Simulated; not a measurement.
Si on the C site + C on the Si site (Si_C+C_Si) in 4H silicon carbide (start: the C(h) site; Si(k) 1.89 Å away; 96-site cell, 2×2×2 shifted sampling). Computed with PBE, PAW (plane waves to 420 eV). Total energies of the localised charge states, counted from that of charge +1, and their image corrections (point charge with alignment); the host's valence-band maximum lies at 9.362 eV on the cells' energy zero and its gap is 2.23 eV.

| charge | moment (μB) | E − E(first) (eV) | correction (eV) |
|---|---|---|---|
| +1 | 1.0 | 0.000 | 0.148 |
| 0 | not spin-polarised | 9.614 | 0.000 |

Derive the transition levels above the valence-band maximum and say which of them are thermodynamic.

A level is the Fermi energy at which two charges have equal formation energy: ε(q/q′) = [E(q′) + corr(q′) − E(q) − corr(q)] / (q − q′) − E_VBM.
ε(+1/0) = [(9.614 + 0.000) − (0.000 + 0.148)] / 1 − 9.362 = 0.10 eV
Between these two charges (+1/0) is the only level, nominally 0.10 eV above the valence-band maximum. It holds only to tenths of an eV in this cell, so whether it is a thermodynamic level inside the gap or lies at the band edge isn't settled. Only the charges listed were compared. At charge −1 the carrier sat in host band states, shallow at most. The geometries come from one start. Flagged in the runs: a host whose relaxation on this sampling wasn't shown to rest.
